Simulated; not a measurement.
Data:

```
Li2S
1.0
    3.97399     0.00000     0.00000
    0.00000     3.97399     0.00000
    1.98700    -1.98700     2.87268
Li S
2 1
Direct
  0.75000   0.75000   0.50000
  0.25000   0.25000   0.50000
  0.00000   0.00000   0.00000
```

No spin polarisation.

Calculations: PBE (PAW; 420 eV plane waves; no spin-orbit coupling). Γ-centred 10×10×10 mesh, Fermi–Dirac width 0.05 eV.

Predict the band gap, electron mass, gap character and in-plane stress.

The band gap is 3.32 eV and the electron mass is 0.62 mₑ along k, 0.34 mₑ across (at X). The gap character comes out as indirect, Γ → X and the mean in-plane stress (compression positive) is +1.5 GPa.

The cells carry an imposed strain or load. Masses are band curvatures over ±0.01 Å⁻¹ around the edge. Along k means along the line from Γ to the band edge. Whether these cells are dynamically stable was not tested. The cell was made from Li$_{2}$S in the anti-fluorite structure (space group Fm-3m, No. 225) by this change: biaxial strain −1.50 %, plane normal [001], relaxed out of plane.
